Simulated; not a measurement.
Start of a relaxation of Y-slab on MoTe2 (a run towards one local minimum of the spacing) (MoTe2 trigonal-prismatic (1H); facing atoms over hollows or bridges; layers strained to one cell):

```yaml
crystal:
  lattice:
    - [3.50361, 0.00000, 0.00000]
    - [-1.75181, 3.03422, 0.00000]
    - [0.00000, 0.00000, 32.95000]
  atoms:
    - { symbol: Te, position: [0.66667, 0.33333, 0.27314] }
    - { symbol: Mo, position: [0.33333, 0.66667, 0.32807] }
    - { symbol: Te, position: [0.66667, 0.33333, 0.38300] }
    - { symbol: Y, position: [0.33333, 0.66667, 0.47102] }
    - { symbol: Y, position: [0.00000, 0.00000, 0.55630] }
    - { symbol: Y, position: [0.33333, 0.66667, 0.64158] }
    - { symbol: Y, position: [0.00000, 0.00000, 0.72686] }
```

Calculation: PBE+D3(BJ) (plane waves to 420 eV, PAW). No spin–orbit coupling; the runs are not spin-polarised. Its k-point mesh 15×15×1, Fermi–Dirac width 0.05 eV. A dipole correction is on.

Held fixed: the whole cell; x and y of atoms 6, 7 are held; free forces relaxed under 0.012 eV/Å.

Problem. What does it relax into, and how much energy is released?

Solution. The energy falls by 0.221 eV, and the end has space group P3m1, which the start had and the run cannot lower; the largest move of an atom within the cell is 0.259 Å (Te3).

```yaml
crystal:
  lattice:
    - [3.50361, 0.00000, 0.00000]
    - [-1.75181, 3.03422, 0.00000]
    - [0.00000, 0.00000, 32.95000]
  atoms:
    - { symbol: Te, position: [0.66667, 0.33333, 0.27944] }
    - { symbol: Mo, position: [0.33333, 0.66667, 0.33463] }
    - { symbol: Te, position: [0.66667, 0.33333, 0.39087] }
    - { symbol: Y, position: [0.33333, 0.66667, 0.46413] }
    - { symbol: Y, position: [0.00000, 0.00000, 0.55031] }
    - { symbol: Y, position: [0.33333, 0.66667, 0.63754] }
    - { symbol: Y, position: [0.00000, 0.00000, 0.72305] }
```
